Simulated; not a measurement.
Take BeSe in the zinc blende structure (space group F-43m, No. 216; a = 5.1289 Å) as the base.

It is then changed as follows: a negative pressure, −1 GPa.

Levels (PAW): PBEsol (420 eV, no SOC); HSE06+SOC (420 eV, with spin-orbit coupling).

The geometry is relaxed with PBEsol.

```
Item                                       Result
----------------------------  -------------------
PBEsol valence-band top at Γ  0.00, 0.00, 0.00 eV
PBEsol band gap                           2.49 eV
```

Q: Predict the valence-band top at Γ and band gap from HSE06+SOC.

A: The valence-band top at Γ (three highest Kramers pairs, from the VBM) changes from 0.00, 0.00, 0.00 eV to 0.00, 0.00, -0.47 eV; the band gap grows by 0.83 eV, from 2.49 eV to 3.32 eV. The threefold valence maximum splits by Δso ≈ 0.47 eV.

Single points use the geometry relaxed with PBEsol. The hybrid gap comes from the SCF mesh plus the semilocal run's edge points and a few special points and is an upper bound. The spin-orbit shifts are approximate. Load acts through the strain it causes; cell and atoms are relaxed under it. No phonon test of stability was made.
